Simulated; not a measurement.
A structure of (CaO)2/(ZrC)6 rock salt (001) superlattice on CaO off equilibrium:

```yaml
crystal:
  lattice:
    - [3.41619, 0.00000, 0.00000]
    - [0.00000, 3.41619, 0.00000]
    - [0.00000, 0.00000, 18.66315]
  atoms:
    - { symbol: Ca, position: [0.00000, 0.00000, 0.00000] }
    - { symbol: O, position: [0.50000, 0.50000, 0.00000] }
    - { symbol: Ca, position: [0.50000, 0.50000, 0.12943] }
    - { symbol: O, position: [0.00000, 0.00000, 0.12943] }
    - { symbol: Zr, position: [0.00000, 0.00000, 0.25591] }
    - { symbol: C, position: [0.50000, 0.50000, 0.25591] }
    - { symbol: Zr, position: [0.50000, 0.50000, 0.37943] }
    - { symbol: C, position: [0.00000, 0.00000, 0.37943] }
    - { symbol: Zr, position: [0.00000, 0.00000, 0.50295] }
    - { symbol: C, position: [0.50000, 0.50000, 0.50295] }
    - { symbol: Zr, position: [0.50000, 0.50000, 0.62648] }
    - { symbol: C, position: [0.00000, 0.00000, 0.62648] }
    - { symbol: Zr, position: [0.00000, 0.00000, 0.75000] }
    - { symbol: C, position: [0.50000, 0.50000, 0.75000] }
    - { symbol: Zr, position: [0.50000, 0.50000, 0.87352] }
    - { symbol: C, position: [0.00000, 0.00000, 0.87352] }
```

These are PBE (plane waves to 420 eV, PAW) values and carry that method's errors. Scalar-relativistic, without spin–orbit coupling. Its k-point mesh 11×11×2, Fermi–Dirac width 0.05 eV.

Q: What forces act on the atoms (eV/Å, in the order given), and what is the pressure?

A: 
```json
[
 {"atom": "Ca1", "Fx": "0.000", "Fy": "0.000", "Fz": "0.905"},
 {"atom": "O2", "Fx": "0.000", "Fy": "0.000", "Fz": "-0.451"},
 {"atom": "Ca3", "Fx": "0.000", "Fy": "0.000", "Fz": "-0.905"},
 {"atom": "O4", "Fx": "0.000", "Fy": "0.000", "Fz": "0.451"},
 {"atom": "Zr5", "Fx": "0.000", "Fy": "0.000", "Fz": "0.087"},
 {"atom": "C6", "Fx": "0.000", "Fy": "0.000", "Fz": "0.430"},
 {"atom": "Zr7", "Fx": "0.000", "Fy": "0.000", "Fz": "0.120"},
 {"atom": "C8", "Fx": "0.000", "Fy": "0.000", "Fz": "-0.296"},
 {"atom": "Zr9", "Fx": "0.000", "Fy": "0.000", "Fz": "-0.021"},
 {"atom": "C10", "Fx": "0.000", "Fy": "0.000", "Fz": "-0.080"},
 {"atom": "Zr11", "Fx": "0.000", "Fy": "0.000", "Fz": "0.021"},
 {"atom": "C12", "Fx": "0.000", "Fy": "0.000", "Fz": "0.080"},
 {"atom": "Zr13", "Fx": "0.000", "Fy": "0.000", "Fz": "-0.120"},
 {"atom": "C14", "Fx": "0.000", "Fy": "0.000", "Fz": "0.296"},
 {"atom": "Zr15", "Fx": "0.000", "Fy": "0.000", "Fz": "-0.087"},
 {"atom": "C16", "Fx": "0.000", "Fy": "0.000", "Fz": "-0.430"}
]
```

Pressure: -4.01 GPa.
